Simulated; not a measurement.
# Worked sum: surface energy of the Cu(100) slab, the mean of its two faces

We look at the surface energy of the Cu(100) slab, the mean of its two faces. Reaction: 5 Cu (fcc) → cell A.

A: a slab of Cu (fcc, Fm-3m) cut along (100), 5 atoms, square cell of 2.57 Å (6.6 Å²), symmetry P4/mmm, 7.2 Å thick under 16 Å of vacuum, in-plane vectors held at the crystal's; planes from bottom to top: Cu × 5; all atoms within 0.5 Å of the crystal's sites, so no reconstruction; spin state with PBE: run without spin.

The program with PAW potentials; structures come from PBE relaxations, nuclei static, no net charge. The program runs with its PAW set soft_1. Other levels take these structures. The lattices are those relaxed with PBE, so at other levels the solids can be strained, which adds to the spread. A dispersion term (D3(BJ), or D4 for r2SCAN) was computed beside these levels and is taken off wherever the name lacks it.

Total energies of the cells in eV, at zero smearing width. They compare only within one column; the weights balance every element.

```
cell             atoms  weight        r2SCAN    PBE+D3(BJ)
---------------  -----  ------  ------------  ------------
A: Cu(100) slab      5      +1  -33154.79620  -33126.88479
Cu (fcc)             1      −5   -6631.24358   -6625.75993
```

r2SCAN: (-33154.79620) − 5 × (-6631.24358) = 1.4217 eV; dividing by 2 × 6.585 Å² and converting at 16.022 J/m² per eV/Å² gives 1.73 J/m².

PBE+D3(BJ): (-33126.88479) − 5 × (-6625.75993) = 1.9149 eV; dividing by 2 × 6.585 Å² and converting at 16.022 J/m² per eV/Å² gives 2.33 J/m².
